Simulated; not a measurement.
Start of a relaxation of GaN-ML monolayer (GaN-ML a predicted or substrate-bound sheet, here free):

```
CELL_PARAMETERS angstrom
      3.24000     0.00000     0.00000
     -1.62000     2.80592     0.00000
      0.00000     0.00000    18.00000
ATOMIC_POSITIONS crystal
  Ga 0.33333 0.66666 0.50000
  N  0.66667 0.33333 0.50000
```

All values below come from PBE+D3(BJ) (plane waves to 420 eV, PAW). No spin–orbit coupling. Its k-point mesh 12×12×1, Fermi–Dirac width 0.01 eV.

Held fixed: cell quantities c, alpha, beta; free forces relaxed under 0.01 eV/Å.

Task: What does it relax into, and how much energy is released?

Result: The energy falls by 0.011 eV, and the end has space group P-6m2, which the start had and the run cannot lower.

```
CELL_PARAMETERS angstrom
      3.20705     0.00000     0.00000
     -1.60352     2.77738     0.00000
      0.00000     0.00000    18.00000
ATOMIC_POSITIONS crystal
  Ga 0.33333 0.66667 0.50000
  N  0.66667 0.33333 0.50000
```
